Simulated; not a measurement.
The parent structure is GaS in the beta-GaS type structure (space group P6_3/mmc, No. 194; a = 3.591 Å, c = 15.450 Å; layered, stacked along the Cartesian z axis).

(Cell as relaxed with PBE-D3(BJ).)

Levels (PAW, earlier PAW set): PBE-D3(BJ) (420 eV, no SOC); PBEsol-D3(BJ) (420 eV, no spin-orbit coupling).

Each level relaxes its own structure.

```csv
base,PBE-D3(BJ),PBEsol-D3(BJ)
volume per atom,21.57 Å³,20.34 Å³
lattice parameter a,359.1 pm,353.4 pm
band gap,1.56 eV,1.29 eV
```

The change: full substitution Ga → Be, then cell and atoms are relaxed.

```csv
quantity,PBE-D3(BJ),PBEsol-D3(BJ)
volume per atom,16.20 Å³,…
band gap,3.49 eV,…
c/a ratio,3.708,…
```

**Question.** Given the PBE-D3(BJ) results, estimate those of PBEsol-D3(BJ).

**Answer.** 
- volume per atom, PBEsol-D3(BJ): 15.72 Å³
- band gap, PBEsol-D3(BJ): 3.20 eV
- c/a ratio, PBEsol-D3(BJ): 3.646

PBE-D3(BJ)'s volume per atom lies 0.48 Å³ above PBEsol-D3(BJ)'s (3.1 %); PBE-D3(BJ)'s band gap lies 0.29 eV above PBEsol-D3(BJ)'s; PBE-D3(BJ)'s c/a ratio lies 0.0615 above PBEsol-D3(BJ)'s. Neither level is exact; PBEsol-D3(BJ) is the comparison here, not a measurement.

Whether these cells are dynamically stable was not tested. As relaxed here, BeS is a hypothetical phase, not in the database extracts checked.
